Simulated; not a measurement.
TiO$_{2}$ under load (space group I4_1/amd), PBEsol, rigid bands. Condition of this run: biaxial strain xx = yy = -1.5 %, z clamped. Band gap 2.20 eV, N_c = 1.98e19 cm⁻³ and N_v = 2.09e20 cm⁻³ at 300 K, conductivity masses along y (a = (-1.86, 1.86, 4.78) Å; b = (1.86, -1.86, 4.78) Å; c = (1.86, 1.86, -4.78) Å) of 0.407 mₑ (electrons) and 2.20 mₑ (holes). Take k_BT = 0.02585 eV.

Q: What built-in voltage has an abrupt junction with N_A = 1e16 and N_D = 1e17 cm⁻³, all dopants ionised?

A: V_bi = E_g/e − (k_BT/e) ln(N_c N_v/(N_A N_D)) = 2.20 − 0.02585 × 15.24 = 1.81 V, for the computed gap.

Q: What thermal injection velocity √(2k_BT/πm) limits a ballistic channel along the direction named?

A: 8.43e6 cm/s for electrons and 3.63e6 cm/s for holes, a ratio of √(m_h/m_e) = 2.32, for dilute carriers.

Q: Find the intrinsic carrier density and the intrinsic Fermi level.

A: n_i = √(N_c N_v) exp(−E_g/2k_BT) = 6.43e19 × exp(−42.55) = 2.1e1 cm⁻³. The level lies (k_BT/2) ln(N_v/N_c) = 30 meV from mid-gap (positive towards the conduction band). Each 0.1 eV added to the gap lowers n_i by a factor of 6.9.

Rigid bands with the computed gap; masses take one relaxation time for all states. Spin-orbit coupling is left out; where it splits the top of the valence band, N_v and the p-type Seebeck coefficient come out somewhat high without it.
